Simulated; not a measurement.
Defect: Rh vacancy in TaRh3 (Pm-3m), neutral cell. The step: one Ta neighbour of the other sublattice jumps into the vacancy and becomes an antisite; the atom moves 2.31 Å along (0.00, 0.42, 0.42) of the unit cell; from a vacant Rh site with 12 nearest neighbours to a vacant Ta site with 12 nearest neighbours, Ta on the Rh site 2.75 Å away; the moving atom starts with neighbours 4 Rh at 2.72, 2 Rh at 2.75, 4 Rh at 2.77, Rh at 2.80 Å and ends with 4 Rh at 2.59, 4 Rh at 2.91; 2 Ta at 2.93, Ta at 3.22 Å. DFT values are from the program (plane-wave PAW, 420 eV unless said) in a cell of 32 host sites, spin-restricted, static, with no finite-size correction. Forms of the defect that were not tried may lie lower. For the PBE band: the saddle point's order was not checked, and it lies on a symmetry element of the cell, where a band can be held.

```
Level                                                                           Forward barrier (eV)  Cost of the band or of the saddle's single point
------------------------------------------------------------------------------  --------------------  ------------------------------------------------
CHGNet universal potential (has no charge state), its own band                                  1.24                                                 -
PBE, a 2×2×2 k-point mesh shifted by half a step, band relaxed                                  1.97                           roughly 25 core-minutes
PBE, a 4×4×4 k-point mesh shifted by half a step, same geometries                               1.89                       very roughly 7 core-minutes
r2SCAN at 500 eV, a 2×2×2 k-point mesh shifted by half a step, same geometries                  1.91                     very roughly 2.6 core-minutes
```

The program is a quantum-chemistry and plane-wave code.
